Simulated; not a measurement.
## PbSe: Se vacancy, symmetric start

Start from an 8-atom supercell of PbSe in the rock salt structure (space group Fm-3m, No. 225; a = 6.178 Å) at its relaxed geometry.

One thing is altered: a neutral Se vacancy, symmetric start, atoms relaxed at fixed cell.

Method: r2SCAN, spin-orbit coupling left out, earlier PAW set. Γ-centred 4×4×4 mesh, Fermi–Dirac width 0.01 eV.

```tsv
quantity	base	changed	shift
pressure	0.1 GPa	-1.6 GPa	-1.65 GPa
energy gained by relaxation	–	0.00 eV	–
largest displacement of a host atom from its site in the perfect cell	–	0.00 Å	–
mean distance from the defect site to its nearest host atoms	3.09 Å	3.09 Å	0.00 Å
```

Final structure:

```yaml
crystal:
  lattice:
    - [-6.17770, 0.00000, 0.00000]
    - [0.00000, 0.00000, 6.17770]
    - [0.00000, 6.17770, 0.00000]
  atoms:
    - { symbol: Se, position: [0.50000, 0.00000, 0.50000] }
    - { symbol: Se, position: [0.50000, 0.50000, 0.00000] }
    - { symbol: Se, position: [0.00000, 0.50000, 0.50000] }
    - { symbol: Pb, position: [0.50000, 0.50000, 0.50000] }
    - { symbol: Pb, position: [0.00000, 0.50000, 0.00000] }
    - { symbol: Pb, position: [0.00000, 0.00000, 0.50000] }
    - { symbol: Pb, position: [0.50000, 0.00000, 0.00000] }
```

Cost of the whole job for the changed cell (relaxation, final SCF and bands): very roughly 100 core-seconds.

In so small a cell the defect repeats every few ångströms: this is an ordered compound, not a dilute defect. A case with no gap was solved on a k-mesh chosen for an insulator, which is coarse for it. Every atom left in this cell sits on a site fixed by symmetry, so the forces vanish and the zeros for relaxation and displacement are forced: they don't show that the neighbours of a Se vacancy stay in place. A start with broken symmetry, or a larger cell, could relax to a lower energy. The defect cell is spin-polarised and ends with 0.2 μB, a fractional moment that hangs on the mesh and smearing.
